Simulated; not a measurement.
Hypothetical fluorite TaGe2: thickness series

The reference is TaGe2 in the fluorite structure (space group Fm-3m, No. 225; a = 6.274 Å; a hypothetical phase, not in the database extracts checked). Axes: x, y, z lie along the cube axes.

Free-standing slabs (3 atom(s) a layer) normal to [111] with 15 Å of vacuum; in-plane cell held at bulk.

Method: Kohn–Sham DFT with the PBE functional, run with PAW and 420 eV plane waves, no SOC.

| change | change of the spacing d23 from its bulk value of 0.906 Å | change of the spacing d12 from its bulk value of 0.906 Å | shortest interatomic distance |
|---|---|---|---|
| base | – | – | 2.717 Å |
| 1 layer | – | +4.4 % | 2.730 Å |
| 2 layers | +61.9 % | -28.8 % | 2.640 Å |
| 3 layers | +48.9 % | -25.3 % | 2.649 Å |
| 4 layers | +56.0 % | -28.0 % | 2.565 Å |
| 5 layers | +52.9 % | -23.2 % | 2.585 Å |
| 6 layers | +55.5 % | -28.3 % | 2.575 Å |

Whether these cells are dynamically stable was not tested. The final runs are not spin-polarised. An odd electron count without spin: TaGe2. TaGe2 has a high density of states at the Fermi level and may be magnetic at this level.
